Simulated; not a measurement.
Consider SiC in the zinc blende structure (space group F-43m, No. 216; a = 4.357 Å).

The other end (x = 1) is AlC in the zinc blende structure (space group F-43m, No. 216; a hypothetical phase, not in the database extracts checked): 12.40 Å³/atom, gap zero; this end may not be an ambient phase.

Level of theory: PBEsol, no spin-orbit coupling.

Now apply this change: Al replaces 50.0 % of the Si, ordered in a cell of 8 atoms (starting symmetry Pmn2_1) and fully relaxed.

Tabulated Pauling electronegativity and covalent radius: Si 1.90, 1.11 Å; Al 1.61, 1.21 Å.

Starting cell:

```
CELL_PARAMETERS angstrom
      0.00000    -2.24867    -2.24867
     -4.49734     0.00000     0.00000
      0.00000     4.49734    -4.49734
ATOMIC_POSITIONS crystal
  C  0.50000 0.25000 0.00000
  C  0.00000 0.75000 0.75000
  C  0.50000 0.25000 0.50000
  C  0.00000 0.75000 0.25000
  Al 0.00000 0.00000 0.00000
  Si 0.50000 0.50000 0.75000
  Si 0.00000 0.00000 0.50000
  Al 0.50000 0.50000 0.25000
```

What happens to the mixing energy and mean first-shell distances?

The mixing energy comes out as -0.02 eV/atom (to 0.01 eV only: unlike meshes or grids) (against an end that may be hypothetical); the mean first-shell distances is Si–C 1.878 Å (end compound 1.887 Å), Al–C 2.016 Å (end compound 2.005 Å).

These are small ordered cells, not random alloys; other orderings at the same x differ. Whether these cells are dynamically stable was not tested. The final runs are not spin-polarised. An odd electron count without spin: AlC.
